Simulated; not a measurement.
A structure of hcp Y (0 0 1) on tetragonal ZrO2 (1 0 1) (film strained to the substrate, started from cuts of the bulks and a machine-learned relaxation; slabs Zr8O20 and Y8, which can lie off the formulas) off equilibrium:

```yaml
crystal:
  lattice:
    - [6.40475, 0.00000, -0.02896]
    - [0.00000, 3.62105, 0.05396]
    - [-0.64941, 1.89027, 24.47463]
  atoms:
    - { symbol: Zr, position: [0.32260, 0.45588, 0.11194] }
    - { symbol: Zr, position: [0.81417, 0.94670, 0.10195] }
    - { symbol: O, position: [0.21585, 0.98010, 0.07599] }
    - { symbol: O, position: [0.84304, 0.02719, 0.01734] }
    - { symbol: O, position: [0.34003, 0.51322, 0.95763] }
    - { symbol: O, position: [0.59406, 0.51545, 0.06914] }
    - { symbol: Zr, position: [0.02398, 0.38040, 0.24025] }
    - { symbol: Zr, position: [0.53664, 0.88383, 0.23226] }
    - { symbol: O, position: [0.89729, 0.89854, 0.21258] }
    - { symbol: O, position: [0.54424, 0.96017, 0.14859] }
    - { symbol: O, position: [0.96449, 0.44718, 0.12596] }
    - { symbol: O, position: [0.30620, 0.43206, 0.19746] }
    - { symbol: Zr, position: [0.73159, 0.29583, 0.36878] }
    - { symbol: Zr, position: [0.24420, 0.80519, 0.35854] }
    - { symbol: O, position: [0.60030, 0.81543, 0.34326] }
    - { symbol: O, position: [0.25239, 0.88155, 0.27485] }
    - { symbol: O, position: [0.66486, 0.36905, 0.25947] }
    - { symbol: O, position: [0.01374, 0.35002, 0.32509] }
    - { symbol: Zr, position: [0.45259, 0.20912, 0.50179] }
    - { symbol: Zr, position: [0.96167, 0.71573, 0.48741] }
    - { symbol: O, position: [0.31744, 0.72458, 0.48010] }
    - { symbol: O, position: [0.96373, 0.80427, 0.40304] }
    - { symbol: O, position: [0.36457, 0.28718, 0.38925] }
    - { symbol: O, position: [0.72083, 0.26835, 0.45383] }
    - { symbol: O, position: [0.02755, 0.63403, 0.63242] }
    - { symbol: O, position: [0.71851, 0.70598, 0.53972] }
    - { symbol: O, position: [0.06287, 0.19775, 0.52300] }
    - { symbol: O, position: [0.45215, 0.16838, 0.58548] }
    - { symbol: Y, position: [0.37396, 0.63281, 0.63859] }
    - { symbol: Y, position: [0.83413, 0.15260, 0.60158] }
    - { symbol: Y, position: [0.97344, 0.57565, 0.72741] }
    - { symbol: Y, position: [0.48503, 0.06316, 0.75280] }
    - { symbol: Y, position: [0.34256, 0.51061, 0.86205] }
    - { symbol: Y, position: [0.86152, 0.00741, 0.84971] }
    - { symbol: Y, position: [0.15650, 0.00350, 0.97878] }
    - { symbol: Y, position: [0.67635, 0.54587, 0.97647] }
```

Calculation: PBE (plane waves to 420 eV, PAW). Spin–orbit coupling is left out; the runs are not spin-polarised. Its k-point mesh 5×9×1, Fermi–Dirac width 0.05 eV.

Question: What forces act on the atoms (eV/Å, in the order given), and what is the pressure?

Answer: 
| atom | Fx | Fy | Fz |
|---|---|---|---|
| Zr1 | 0.203 | -0.035 | 0.581 |
| Zr2 | 0.195 | 0.067 | -0.235 |
| O3 | 0.036 | 0.029 | -0.060 |
| O4 | -0.244 | -0.068 | 0.450 |
| O5 | 0.146 | 0.049 | 0.567 |
| O6 | 0.033 | -0.060 | 0.021 |
| Zr7 | 0.010 | -0.010 | -0.080 |
| Zr8 | 0.009 | -0.009 | -0.041 |
| O9 | 0.035 | -0.001 | 0.198 |
| O10 | -0.069 | 0.005 | 0.060 |
| O11 | -0.101 | -0.053 | -0.258 |
| O12 | -0.046 | -0.059 | -0.221 |
| Zr13 | -0.037 | 0.023 | 0.250 |
| Zr14 | 0.013 | -0.005 | 0.158 |
| O15 | 0.066 | 0.014 | 0.056 |
| O16 | 0.082 | -0.043 | 0.260 |
| O17 | -0.134 | 0.021 | -0.121 |
| O18 | -0.036 | -0.020 | -0.322 |
| Zr19 | 0.014 | 0.030 | 0.238 |
| Zr20 | -0.124 | 0.037 | -0.332 |
| O21 | -0.075 | 0.011 | 0.037 |
| O22 | 0.155 | -0.082 | 0.113 |
| O23 | -0.081 | 0.017 | -0.314 |
| O24 | 0.103 | -0.028 | -0.202 |
| O25 | 0.001 | 0.013 | -0.113 |
| O26 | 0.111 | -0.035 | 0.009 |
| O27 | -0.058 | 0.039 | -0.232 |
| O28 | 0.265 | -0.016 | -0.118 |
| Y29 | -0.773 | 0.032 | -0.874 |
| Y30 | 0.306 | 0.026 | 0.369 |
| Y31 | -0.051 | 0.006 | -0.206 |
| Y32 | 0.273 | 0.035 | 0.040 |
| Y33 | -0.155 | 0.109 | 0.417 |
| Y34 | -0.185 | 0.093 | 0.115 |
| Y35 | 0.154 | 0.070 | -0.514 |
| Y36 | -0.043 | -0.202 | 0.303 |

Pressure: -3.08 GPa.
